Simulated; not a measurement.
Migration barriers: Si-vacancy pair in wurtzite GaN, charge state -2

Consider Si-vacancy pair (Si on one host Ga site, one Ga site vacant) in wurtzite GaN, charge state -2. Level of theory: PBE, PAW (plane waves to 420 eV).

Cell of 72 host sites held at the relaxed PBE lattice; one k-point at (0.125, 0.250, 0.250); Fermi-Dirac width 0.01 eV, spin-restricted; finite-size errors left in. Static, classical nuclei. The charge state is imposed; whether it is stable for some Fermi level was not computed. Forms of the defect that were not tried may lie lower.

Barriers: single points on a 2×2×2 k-point mesh shifted by half a step along c at the bands' geometries (they differ from the bands' own by up to 0.06 eV, and are uncertain by about as much).

```json
[
 {"Route": "a nearby Ga atom hops onto the vacant site (Si-vacancy distance between ideal sites 3.21 Å throughout)", "Start site over the lowest site run (eV)": "0.12", "Hop (Å)": "3.05", "Forward barrier (eV)": "1.95", "Backward barrier (eV)": "2.07", "Neighbours at the start": "N at 1.86, N at 2.00, N at 2.03, N at 2.06 Å", "Neighbours at the saddle": "N at 1.77, N at 1.91 Å", "Saddle order": "not checked", "Forward, on the band's own sampling (eV)": "1.89"},
 {"Route": "a nearby Ga atom hops onto the vacant site (Si-vacancy distance between ideal sites 3.21 Å throughout)", "Start site over the lowest site run (eV)": "0.12", "Hop (Å)": "3.10", "Forward barrier (eV)": "2.11", "Backward barrier (eV)": "2.11", "Neighbours at the start": "N at 1.91, 2 N at 1.97, N at 2.00 Å", "Neighbours at the saddle": "N at 1.87, N at 2.22, N at 2.24, 2 N at 2.32 Å", "Saddle order": "not checked, on a symmetry element", "Forward, on the band's own sampling (eV)": "2.07"},
 {"Route": "a nearby Ga atom hops onto the vacant site (Si-vacancy distance between ideal sites 3.21 → 5.57 Å)", "Start site over the lowest site run (eV)": "0.12", "Hop (Å)": "3.09", "Forward barrier (eV)": "2.12", "Backward barrier (eV)": "1.56", "Neighbours at the start": "N at 1.87, 2 N at 1.99, N at 2.00 Å", "Neighbours at the saddle": "N at 1.82, N at 2.22, N at 2.26, N at 2.29, N at 2.35 Å", "Saddle order": "not checked", "Forward, on the band's own sampling (eV)": "2.08"}
]
```

Paths come from CI-NEB runs. Of the routes that converged and passed our checks, the lowest saddle point lies 2.07 eV above the lowest of the sites run (a nearby Ga atom hops onto the vacant site (Si-vacancy distance between ideal sites 3.21 Å throughout)); other sites, such as split forms, and other routes may lie lower. A band can be held on a symmetry element, so unchecked saddle points there may be too high.

The whole set of runs took around 1.6 core-hours (rough).
